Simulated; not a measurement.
Consider a periodic stack without vacuum, fcc Al (0 0 1) on Ge0.875Sn0.125, ordered (0 0 1) (film strained to the substrate, started from cuts of the bulks and a machine-learned relaxation): substrate slab Sn3Ge15, film Al24, surface cells [[0, 1], [-1, 0]] and [[2, 0], [2, 2]], film strained by +2.9 and +2.9 %, outermost planes GeSn/GeSn and Al/Al as cut, which need not be the usual terminations and can put a slab off its formula. Its start:

```yaml
crystal:
  lattice:
    - [5.88252, 0.00000, 0.04050]
    - [0.00000, 5.88252, -0.02658]
    - [3.12715, -2.57461, 25.70239]
  atoms:
    - { symbol: Sn, position: [0.50917, 0.98679, 0.03855] }
    - { symbol: Ge, position: [0.01734, 0.48503, 0.03414] }
    - { symbol: Sn, position: [0.36833, 0.10489, 0.26710] }
    - { symbol: Ge, position: [0.86443, 0.60465, 0.26577] }
    - { symbol: Ge, position: [0.74701, 0.74631, 0.09804] }
    - { symbol: Ge, position: [0.21034, 0.28359, 0.09906] }
    - { symbol: Ge, position: [0.94048, 0.04509, 0.15161] }
    - { symbol: Ge, position: [0.44145, 0.54947, 0.15199] }
    - { symbol: Ge, position: [0.14635, 0.81032, 0.20667] }
    - { symbol: Ge, position: [0.66893, 0.33044, 0.20593] }
    - { symbol: Sn, position: [0.16051, 0.31388, 0.49359] }
    - { symbol: Ge, position: [0.66787, 0.77502, 0.49266] }
    - { symbol: Ge, position: [0.59340, 0.86502, 0.32708] }
    - { symbol: Ge, position: [0.06802, 0.39623, 0.32649] }
    - { symbol: Ge, position: [0.80443, 0.15345, 0.38026] }
    - { symbol: Ge, position: [0.29464, 0.66125, 0.38189] }
    - { symbol: Ge, position: [0.01196, 0.93525, 0.43739] }
    - { symbol: Ge, position: [0.53795, 0.44802, 0.43376] }
    - { symbol: Al, position: [0.02143, 0.51628, 0.65555] }
    - { symbol: Al, position: [0.52816, 0.52319, 0.65211] }
    - { symbol: Al, position: [0.01315, 0.00048, 0.65118] }
    - { symbol: Al, position: [0.53256, 0.98687, 0.65084] }
    - { symbol: Al, position: [0.83790, 0.70239, 0.57452] }
    - { symbol: Al, position: [0.31808, 0.72723, 0.57171] }
    - { symbol: Al, position: [0.79662, 0.22371, 0.57867] }
    - { symbol: Al, position: [0.31461, 0.22646, 0.58610] }
    - { symbol: Al, position: [0.94166, 0.57652, 0.79908] }
    - { symbol: Al, position: [0.42536, 0.58340, 0.80604] }
    - { symbol: Al, position: [0.93554, 0.09477, 0.80615] }
    - { symbol: Al, position: [0.42081, 0.10023, 0.80950] }
    - { symbol: Al, position: [0.71838, 0.81010, 0.73293] }
    - { symbol: Al, position: [0.22848, 0.80896, 0.72961] }
    - { symbol: Al, position: [0.72857, 0.29493, 0.72691] }
    - { symbol: Al, position: [0.24508, 0.28602, 0.72348] }
    - { symbol: Al, position: [0.81883, 0.68172, 0.95766] }
    - { symbol: Al, position: [0.31899, 0.66481, 0.96540] }
    - { symbol: Al, position: [0.83981, 0.18706, 0.96649] }
    - { symbol: Al, position: [0.34081, 0.16093, 0.94738] }
    - { symbol: Al, position: [0.63897, 0.87232, 0.87720] }
    - { symbol: Al, position: [0.11893, 0.86801, 0.88292] }
    - { symbol: Al, position: [0.64161, 0.38829, 0.88315] }
    - { symbol: Al, position: [0.11878, 0.39080, 0.88190] }
```

The start was prepared with a machine-learned potential, and the result is one local minimum, with the in-plane cell held and forces under 0.04 eV/Å; the film can end far from its bulk form.

Computed with PBE (plane waves to 420 eV, PAW). Scalar-relativistic, without spin–orbit coupling; the runs are not spin-polarised. Its k-point mesh 5×5×1, Fermi–Dirac width 0.05 eV.

**Question.** Predict the relaxed interface.

**Answer.** 
- interface area: 34.6 Å²
- period: 25.68 Å
- gaps between the outermost planes at the two interfaces: 1.79 and 1.81 Å
- Al–Sn contacts across the interfaces within 1.22 times the sum of covalent radii: 8, mean 2.90 Å
- Al–Ge contacts across the interfaces within 1.22 times the sum of covalent radii: 8, mean 2.78 Å
